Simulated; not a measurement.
# Ca(OH)2 with two functionals, pressure 30 GPa

The reference is Ca(OH)2 (space group P-3m1, No. 164; a = 3.623 Å, c = 5.001 Å; layered).

(Cell as relaxed with PBE.)

Levels (PAW): PBE (420 eV, no SOC); PBEsol (420 eV, no spin-orbit coupling).

Each level relaxes its own structure.

| base | PBE | PBEsol |
|---|---|---|
| volume per atom | 11.37 Å³ | 10.47 Å³ |
| lattice parameter a | 3.623 Å | 3.561 Å |
| band gap | 4.09 eV | 4.19 eV |

The change: cell and atoms relaxed at a pressure of 30 GPa.

| quantity | PBE | PBEsol |
|---|---|---|
| shift of the gap caused by the change | +1.09 eV | ___ |
| band gap | 5.18 eV | ___ |
| volume per atom | 7.90 Å³ | ___ |

Task: What does PBEsol give?

Result: 
- shift of the gap caused by the change, PBEsol: +0.73 eV
- band gap, PBEsol: 4.92 eV
- volume per atom, PBEsol: 7.66 Å³

PBE's shift of the gap caused by the change lies 0.36 eV above PBEsol's; PBE's band gap lies 0.26 eV above PBEsol's; PBE's volume per atom lies 0.24 Å³ above PBEsol's (3.2 %). Neither level is exact; PBEsol is the comparison here, not a measurement.

Load acts through the strain it causes; cell and atoms are relaxed under it. No phonon test of stability was made. Competing high-pressure phases were not computed. No dispersion term is included, though the crystal is made of layers, chains or molecules, so its spacings can come out too wide.
